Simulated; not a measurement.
**Response to strain in Al3Ni**

Take Al3Ni (space group Pnma, No. 62; non-magnetic; a cell from a computed database, its experimental status unchecked) as the base.

```
CELL_PARAMETERS angstrom
      6.58310     0.00000     0.00000
      0.00000     7.31684     0.00000
      0.00000     0.00000     4.76910
ATOMIC_POSITIONS crystal
  Al 0.00976 0.25000 0.91480
  Al 0.99024 0.75000 0.08520
  Al 0.49024 0.75000 0.41480
  Al 0.50976 0.25000 0.58520
  Al 0.17121 0.44380 0.36560
  Al 0.82879 0.55620 0.63440
  Al 0.32879 0.55620 0.86560
  Al 0.67121 0.44380 0.13440
  Al 0.67121 0.05620 0.13440
  Al 0.32879 0.94380 0.86560
  Al 0.82879 0.94380 0.63440
  Al 0.17121 0.05620 0.36560
  Ni 0.87068 0.25000 0.44281
  Ni 0.12932 0.75000 0.55719
  Ni 0.62932 0.75000 0.94281
  Ni 0.37068 0.25000 0.05719
```

Cartesian axes are those of the cell as printed.

Strains are applied to the cell and any free atomic positions relax; under biaxial strain the out-of-plane vector relaxes too; under stress the whole cell relaxes.

Computed with Kohn–Sham DFT with the PBEsol functional, run with PAW and 420 eV plane waves, no spin-orbit coupling.

Notes on the quantities. pressure: mean of the normal stresses, compression positive; energy relative to the base: free energy F.

| change | volume per atom | pressure | energy relative to the base |
|---|---|---|---|
| base | 14.36 Å³ | 0.0 GPa | 0 meV/atom |
| biaxial strain +0.84 %, plane normal [001], relaxed out of plane | [?] | [?] | – |
| isotropic strain +5.05 % | 16.64 Å³ | -13.0 GPa | +106 meV/atom |
| uniaxial strain ε_xx = +1.29 % | 14.54 Å³ | [?] | +1.4 meV/atom |
| uniaxial stress, 2 GPa compression along x | 14.28 Å³ | – | +1.4 meV/atom |

Question: What belongs in the blanks?

Answer: 
- biaxial strain +0.84 %, plane normal [001], relaxed out of plane, volume per atom: 14.50 Å³
- biaxial strain +0.84 %, plane normal [001], relaxed out of plane, pressure: -1.2 GPa
- uniaxial strain ε_xx = +1.29 %, pressure: -1.5 GPa

Without a gap, meshes like the base's 6×5×8 leave anisotropic stresses uncertain by several tenths of a GPa, and small strain energies with them. Stability under load was not tested beyond the relaxation. Seeded moments were not kept for the base. The final runs are not spin-polarised.
